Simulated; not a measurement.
Consider NaCl in the rock salt structure (space group Fm-3m, No. 225; a = 5.696 Å). Axes: x, y, z lie along the cube axes.

Computed with PBE/PAW, spin-orbit coupling left out.

Strains are applied to the cell and any free atomic positions relax.

One change was made to it. Results:

The electron mass remains 0.40 mₑ (at Γ); the energy grows by 1.2 meV/atom; the band gap decreases by 0.083 eV (5.00 eV → 4.91 eV).

Question: Which change produced these results?
A. uniaxial strain ε_zz = −2.00 %
B. uniaxial strain ε_zz = +2.00 %
C. uniaxial strain ε_zz = −0.50 %
D. uniaxial strain ε_zz = −2.50 %
E. uniaxial strain ε_zz = +1.00 %

Answer: B, uniaxial strain ε_zz = +2.00 %. For comparison, the band gap in the other runs: uniaxial strain ε_zz = −0.50 % gives 5.01 eV; uniaxial strain ε_zz = −2.00 % gives 5.07 eV; uniaxial strain ε_zz = −2.50 % gives 5.09 eV; uniaxial strain ε_zz = +1.00 % gives 4.95 eV.

Effective masses come from finite differences of ±0.01 Å⁻¹. No phonon test of stability was made.
